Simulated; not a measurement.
The parent structure is MoSe$_{2}$ (space group P6_3/mmc, No. 194; a = 3.2770 Å, c = 12.7310 Å; layered, stacked along the Cartesian z axis).

(Cell as relaxed with PBE-D3(BJ).)

Levels (PAW, earlier PAW set): PBE-D3(BJ) (420 eV, scalar-relativistic without spin-orbit coupling); r2SCAN+rVV10 (500 eV, no spin-orbit coupling).

Each level relaxes its own structure.

```tsv
base	PBE-D3(BJ)	r2SCAN+rVV10
volume per atom	19.73 Å³	20.64 Å³
lattice parameter a	3.277 Å	3.305 Å
band gap	0.74 eV	0.99 eV
```

The change: electrons 3.0×10^21 cm⁻³, on a uniform background at fixed cell.

```tsv
quantity	PBE-D3(BJ)	r2SCAN+rVV10
shift of the gap caused by the change	-0.02 eV	-0.02 eV
gap between the host's bands	0.72 eV	0.96 eV
gap character	indirect, Γ → k = (0.188, 0.188, 0) in the run's primitive reciprocal basis	indirect, Γ → k = (0.188, 0.188, 0) in the run's primitive reciprocal basis
Fermi level relative to the doped band's edge (positive inside the band; to 0.05 eV)	+0.40 eV	+0.30 eV
```

PBE-D3(BJ)'s gap between the host's bands lies 0.249 eV below r2SCAN+rVV10's; PBE-D3(BJ)'s Fermi level from band edge lies 0.10 eV above r2SCAN+rVV10's; the two agree on the shift of the gap caused by the change and gap character. Neither level is exact; r2SCAN+rVV10 is the comparison here, not a measurement.

Charged cell with a jellium background: band edges are those of the host's band count, energies are not comparable with the neutral cell, and many-body gap narrowing is missing. Stability against distortions was not tested.
